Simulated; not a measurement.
The starting structures come from a database of crystals and need not be the phases stable at ambient conditions.

The first run of each system starts from parallel moments on all its atoms from V to Ni; any other order comes from its own run or couplings.

Data:

```yaml
crystal:
  lattice:
    - [-3.24553, 3.24553, 2.01503]
    - [3.24553, -3.24553, 2.01503]
    - [3.24553, 3.24553, -2.01503]
  atoms:
    - { symbol: V, position: [0.00000, 0.00000, 0.00000] }
    - { symbol: Au, position: [0.60342, 0.20474, 0.80816] }
    - { symbol: Au, position: [0.39658, 0.79526, 0.19184] }
    - { symbol: Au, position: [0.20474, 0.39658, 0.60132] }
    - { symbol: Au, position: [0.79526, 0.60342, 0.39868] }
```

Space group of this cell: I4/m. The cell is taken as given; by PBEsol its mean pressure is -6.3 GPa.

Signs of the converged moments (0: under 0.4 μB), in the order of the atoms: + 0 0 0 0.

The collinear ferromagnetic order is imposed and was not compared with others. The moments are laid along axes of the conventional cell, in Cartesian components: c = (0.00, 0.00, -1.00); a = (1.00, 0.00, 0.00); a+b = (0.71, -0.71, 0.00). Mesh 16×16×16, Fermi-Dirac width 0.05 eV; energies are free energies at that width, and shape anisotropy is left out.

### Question
Estimate the easy direction and the energies of the other directions that PBEsol with self-consistent spin-orbit coupling returns for this system.

### Answer
Lowest: c. E(a) − E(c) = 1.1 meV a cell (2.0 MJ/m³); E(a+b) − E(c) = 1.1 meV a cell (2.0 MJ/m³).
